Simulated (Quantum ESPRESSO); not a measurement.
The steps of a band-structure calculation for the (001) slab of Li (cut from a parent of space group no. 229; 4 atoms in the cell) with Quantum ESPRESSO.

Level of theory: revPBE, GBRV 1.5 ultrasoft (PBE) pseudopotentials (plane waves; Quantum ESPRESSO).

Step 1 (scf):

```fortran
&CONTROL
    calculation = 'scf'
    prefix = 'li'
    outdir = './tmp/'
    pseudo_dir = './'
    tprnfor = .true.
    tefield = .true.
    dipfield = .true.
/
&SYSTEM
    ibrav = 0
    nat = 4
    ntyp = 1
    ecutwfc = 40
    ecutrho = 200
    occupations = 'smearing'
    smearing = 'mp'
    degauss = 0.0099958
    nbnd = 18
    input_dft = 'revpbe'
    edir = 3
    emaxpos = 0.970
    eopreg = 0.05
    eamp = 0.0
/
&ELECTRONS
    conv_thr = 1e-8
    mixing_beta = 0.4
/
ATOMIC_SPECIES
Li     6.9400  li_pbe_v1.4.uspp.F.UPF
CELL_PARAMETERS {angstrom}
   3.439310000     0.000000000     0.000000000
   0.000000000     3.439310000     0.000000000
   0.000000000     0.000000000    19.159000000
ATOMIC_POSITIONS {crystal}
Li    0.005303000    0.008586000    0.455404000
Li    0.497798000    0.498709000    0.365499000
Li    0.002692000   -0.000574000    0.634689000
Li    0.494207000    0.493278000    0.544408000
K_POINTS {automatic}
10 10 1  0 0 0
```

Step 2 (bands):

```fortran
&CONTROL
    calculation = 'bands'
    prefix = 'li'
    outdir = './tmp/'
    pseudo_dir = './'
    verbosity = 'high'
    tefield = .true.
    dipfield = .true.
/
&SYSTEM
    ibrav = 0
    nat = 4
    ntyp = 1
    ecutwfc = 40
    ecutrho = 200
    occupations = 'smearing'
    smearing = 'mp'
    degauss = 0.0099958
    nbnd = 18
    input_dft = 'revpbe'
    edir = 3
    emaxpos = 0.970
    eopreg = 0.05
    eamp = 0.0
/
&ELECTRONS
    conv_thr = 1e-8
    startingwfc = 'random'
    diago_thr_init = 1.0d-6
    diagonalization = 'cg'
/
ATOMIC_SPECIES
Li     6.9400  li_pbe_v1.4.uspp.F.UPF
CELL_PARAMETERS {angstrom}
   3.439310000     0.000000000     0.000000000
   0.000000000     3.439310000     0.000000000
   0.000000000     0.000000000    19.159000000
ATOMIC_POSITIONS {crystal}
Li    0.005303000    0.008586000    0.455404000
Li    0.497798000    0.498709000    0.365499000
Li    0.002692000   -0.000574000    0.634689000
Li    0.494207000    0.493278000    0.544408000
K_POINTS {crystal_b}
4
  0.50000000   0.50000000   0.00000000  13  ! M
  0.00000000   0.00000000   0.00000000   9  ! G
  0.00000000   0.50000000   0.00000000   9  ! X
  0.50000000   0.50000000   0.00000000   1  ! M
```

Step 3 (bands.x):

```fortran
&BANDS
    prefix = 'li'
    outdir = './tmp/'
    filband = 'bands.dat'
    lsym = .false.
/
```

Output of bands (abridged):

```
     Presently no symmetry can be used with electric field

     Atomic positions and unit cell read from directory:
     ./tmp/li.save/
     G-vector sticks info
     --------------------
     sticks:   dense  smooth     PW     G-vecs:    dense   smooth      PW
     Sum         673     545    169                73107    52241    8873

     bravais-lattice index     =            0
     lattice parameter (alat)  =       6.4994  a.u.
   [... lines left out ...]
     unit-cell volume          =    1529.3683 (a.u.)^3
   [... lines left out ...]

     Smooth grid:    52241 G-vectors     FFT dimensions: (  27,  27, 150)

     The potential is recalculated from file :
     ./tmp/li.save/charge-density

     negative rho (up, down):  6.169E-07 0.000E+00

     Adding external electric field

     Computed dipole along edir(3) :
        Elec. dipole          0.0178 Ry au,          0.0454 Debye
        Ion. dipole           0.0178 Ry au,          0.0454 Debye
        Dipole                0.0000 Ry au,          0.0001 Debye
        Dipole field          0.0000 Ry au,

        Potential amp.       -0.0000 Ry
        Total length         34.3950 bohr

     Band Structure Calculation
     CG style diagonalization

     ethr =  1.00E-06,  avg # of iterations = 34.5

     End of band structure calculation

          k = 0.5000 0.5000 0.0000 (  6484 PWs)   bands (ev):

   -48.9058 -48.9028 -48.1524 -48.1509  -0.7887  -0.7871   0.5892   0.5908
     1.7511   1.7541   2.4888   2.4945   2.8255   2.8357   4.3183   4.3192
     5.3581   5.3582

          k = 0.4615 0.4615 0.0000 (  6472 PWs)   bands (ev):

   -48.9059 -48.9027 -48.1524 -48.1509  -0.9824  -0.7519   0.3169   0.6278
     1.7802   1.8025   2.3200   2.7523   2.8620   3.1151   4.1273   4.4329
     5.3788   5.3944

   [... 30 blocks of this kind left out ...]
```

Output of bands.x (abridged):

```
     Reading xml data from directory:

     ./tmp/li.save/

     G-vector sticks info
     --------------------
     sticks:   dense  smooth     PW     G-vecs:    dense   smooth      PW
     Sum         673     545    169                73107    52241    8873

     negative rho (up, down):  6.169E-07 0.000E+00

     Adding external electric field

     Computed dipole along edir(3) :
        Dipole                0.0000 Ry au,          0.0001 Debye
        Dipole field          0.0000 Ry au,

        Potential amp.       -0.0000 Ry
        Total length         34.3950 bohr

     Reading collected, re-writing distributed wavefunctions
     high-symmetry point:  0.5000 0.5000 0.0000   x coordinate   0.0000
     high-symmetry point:  0.0000 0.0000 0.0000   x coordinate   0.7071
     high-symmetry point:  0.0000 0.5000 0.0000   x coordinate   1.2071
     high-symmetry point:  0.5000 0.5000 0.0000   x coordinate   1.7071

     Plottable bands (eV) written to file bands.dat.gnu
     Bands written to file bands.dat

   JOB DONE.
```

The starting cell comes from a database of computed structures (which also holds hypothetical and non-ambient phases and stackings), without a prior relaxation at this level. The slab is cut from that crystal, and its faces are unrelaxed. Its atoms were displaced at random.
